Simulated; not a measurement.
Starting geometry of a relaxation of a model of amorphous Al₂₀Te₃₀, as a machine-learned potential (CHGNet) left it. It is a model cell: composition and starting density were chosen by hand, and all elements were melted together.

```yaml
crystal:
  lattice:
    - [11.92905, 0.00000, 0.00000]
    - [0.00000, 11.92905, 0.00000]
    - [0.00000, 0.00000, 11.92905]
  atoms:
    - { symbol: Al, position: [0.27385, 0.60307, 0.89355] }
    - { symbol: Al, position: [0.84777, 0.50680, 0.39007] }
    - { symbol: Al, position: [0.51689, 0.53920, 0.64634] }
    - { symbol: Al, position: [0.45922, 0.86310, 0.01986] }
    - { symbol: Al, position: [0.09985, 0.38404, 0.37540] }
    - { symbol: Al, position: [0.75767, 0.92460, 0.64874] }
    - { symbol: Al, position: [0.61156, 0.12303, 0.13222] }
    - { symbol: Al, position: [0.18432, 0.15031, 0.00850] }
    - { symbol: Al, position: [0.34332, 0.29929, 0.57843] }
    - { symbol: Al, position: [0.87840, 0.57413, 0.84145] }
    - { symbol: Al, position: [0.94408, 0.24369, 0.15667] }
    - { symbol: Al, position: [0.35339, 0.01634, 0.49198] }
    - { symbol: Al, position: [0.58465, 0.15453, 0.57467] }
    - { symbol: Al, position: [0.74558, 0.74044, 0.12738] }
    - { symbol: Al, position: [0.16512, 0.60066, 0.55380] }
    - { symbol: Al, position: [0.66248, 0.82508, 0.43956] }
    - { symbol: Al, position: [0.13267, 0.70733, 0.13422] }
    - { symbol: Al, position: [0.81616, 0.02218, 0.90872] }
    - { symbol: Al, position: [0.17474, 0.90379, 0.01090] }
    - { symbol: Al, position: [0.21042, 0.34722, 0.17147] }
    - { symbol: Te, position: [0.57969, 0.03171, 0.92874] }
    - { symbol: Te, position: [0.06725, 0.05576, 0.17601] }
    - { symbol: Te, position: [0.08833, 0.63674, 0.76603] }
    - { symbol: Te, position: [0.37632, 0.43530, 0.79075] }
    - { symbol: Te, position: [0.23507, 0.83663, 0.52004] }
    - { symbol: Te, position: [0.55700, 0.02470, 0.38609] }
    - { symbol: Te, position: [0.06754, 0.34132, 0.99499] }
    - { symbol: Te, position: [0.54229, 0.35803, 0.49259] }
    - { symbol: Te, position: [0.83497, 0.81705, 0.82572] }
    - { symbol: Te, position: [0.86883, 0.88887, 0.46579] }
    - { symbol: Te, position: [0.68665, 0.46760, 0.80109] }
    - { symbol: Te, position: [0.92754, 0.62320, 0.06203] }
    - { symbol: Te, position: [0.25646, 0.19311, 0.39227] }
    - { symbol: Te, position: [0.31667, 0.82080, 0.85183] }
    - { symbol: Te, position: [0.13084, 0.37733, 0.60008] }
    - { symbol: Te, position: [0.89657, 0.28563, 0.37691] }
    - { symbol: Te, position: [0.29650, 0.55192, 0.11654] }
    - { symbol: Te, position: [0.04928, 0.60900, 0.35297] }
    - { symbol: Te, position: [0.67557, 0.63439, 0.31370] }
    - { symbol: Te, position: [0.76928, 0.14397, 0.69645] }
    - { symbol: Te, position: [0.78592, 0.96018, 0.13342] }
    - { symbol: Te, position: [0.82239, 0.53195, 0.60398] }
    - { symbol: Te, position: [0.38048, 0.21693, 0.09948] }
    - { symbol: Te, position: [0.39595, 0.11194, 0.69018] }
    - { symbol: Te, position: [0.57914, 0.68340, 0.00214] }
    - { symbol: Te, position: [0.37325, 0.62465, 0.48652] }
    - { symbol: Te, position: [0.05997, 0.03113, 0.86108] }
    - { symbol: Te, position: [0.31411, 0.86130, 0.18964] }
    - { symbol: Te, position: [0.73651, 0.30184, 0.10160] }
    - { symbol: Te, position: [0.58157, 0.77925, 0.64195] }
```

Level of theory: PBE-D3(BJ), scalar-relativistic without spin-orbit coupling, PAW (unnamed code default set, large-core Te) (plane waves to 420 eV). Sampling: one k-point at (1/4, 1/4, 1/4); Fermi-Dirac width 0.05 eV; no spin polarisation. The cell may change its volume, not its shape.

Cut-offs for bonds: Al-Al 2.90 Å, Al-Te 3.20 Å, Te-Te 3.31 Å.

What does the relaxation do?

The energy falls by 125 meV/atom in 24 steps, and the largest force component goes from 0.89 to 0.020 eV/Å. The run converged. The volume changes by -5.7 %, to 1601.6 Å³ (the energy change holds a step of up to some meV/atom where a fresh plane-wave basis is taken at the new cell). Stress components of up to 0.6 GPa stay. Mean coordination at one set of cut-offs (metal atoms count anions alone where O, N, F or Cl are present): Al 4.40 to 4.40, Te 2.93 to 3.00.

Which 12 atoms move most, and how (Å, apart from the cell's own change and a common shift)?


```tsv
atom	dx	dy	dz
Te31	1.16	-0.51	-0.53
Te33	1.09	0.21	-0.54
Al7	-0.92	-0.55	-0.54
Al3	0.91	0.00	0.76
Te42	0.50	1.01	-0.16
Te46	-0.78	0.52	0.61
Te48	0.82	0.57	-0.29
Te49	-0.25	-0.67	-0.69
Te22	-0.19	0.46	0.82
Te25	-0.19	0.46	-0.78
Te43	-0.30	0.16	-0.85
Te45	-0.03	-0.75	-0.40
```
